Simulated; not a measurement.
Base system: Mg3Sb2 (space group P-3m1, No. 164; a = 4.5959 Å, c = 7.2716 Å).

Structures relaxed with PBE, spin-orbit coupling left out.

Base:

Simulated powder pattern, Cu Kα1, λ = 1.54056 Å (kinematic, ideal powder, no thermal factors, no anomalous dispersion; the 10 strongest lines at most, above 2 %, up to 2θ = 90°):

| 2θ (°) | I/Imax (%) | hkl |
|---|---|---|
| 22.32 | 33 | (100) |
| 24.46 | 26 | (002) |
| 25.49 | 100 | (011) |
| 33.35 | 52 | (012) |
| 39.17 | 53 | (110) |
| 43.69 | 38 | (103) |
| 46.72 | 27 | (112) |
| 47.32 | 19 | (201) |
| 63.05 | 16 | (121) |
| 74.12 | 15 | (213) |

Perturbation: every lattice vector is shortened by 2.23 %; the atoms relax in the strained cell.

After the change:

Simulated powder pattern, Cu Kα1, λ = 1.54056 Å (kinematic, ideal powder, no thermal factors, no anomalous dispersion; the 10 strongest lines at most, above 2 %, up to 2θ = 90°):

| 2θ (°) | I/Imax (%) | hkl |
|---|---|---|
| 22.83 | 33 | (100) |
| 25.03 | 26 | (002) |
| 26.08 | 100 | (011) |
| 34.13 | 54 | (012) |
| 40.10 | 53 | (110) |
| 44.74 | 36 | (103) |
| 47.86 | 26 | (112) |
| 48.47 | 18 | (201) |
| 64.66 | 15 | (121) |
| 76.10 | 15 | (213) |

The indices refer to the base's conventional cell; one index is shown for lines that coincide.

Whether these cells are dynamically stable was not tested.
